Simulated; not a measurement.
Results of LDA (plane waves, PAW) for AlN (model structure, Fm-3m, No. 225, 6 atoms in the cell; like a known high-pressure phase).

Numerical settings: plane-wave cutoff 520 eV, 12×12×6 k mesh (along the axes of the cell as run), Fermi–Dirac smearing 0.01 eV, scalar-relativistic PAW data made under PBE.

Cell (relaxed at this level):

```
CELL_PARAMETERS angstrom
      2.83622     0.00000     0.00000
     -1.41811     2.45624     0.00000
      0.00000     0.00000     6.94727
ATOMIC_POSITIONS crystal
  Al 0.66666 0.00000 0.66667
  Al 0.00000 0.66666 0.33333
  Al 0.33334 0.33334 0.00000
  N  0.66667 0.00000 0.16667
  N  0.00000 0.66667 0.83333
  N  0.33333 0.33333 0.50000
```

Question: Predict the band gap and smallest direct gap on the k points sampled.

Answer: 
- band gap: 4.71 eV (indirect)
- smallest direct gap on the k points sampled: 6.10 eV

The computed numbers hold no vibrational or temperature effects.

A model structure was made by putting elements into a prototype or built by hand; it is no filed structure, need not be a known phase, and can be a saddle point held by its symmetry.
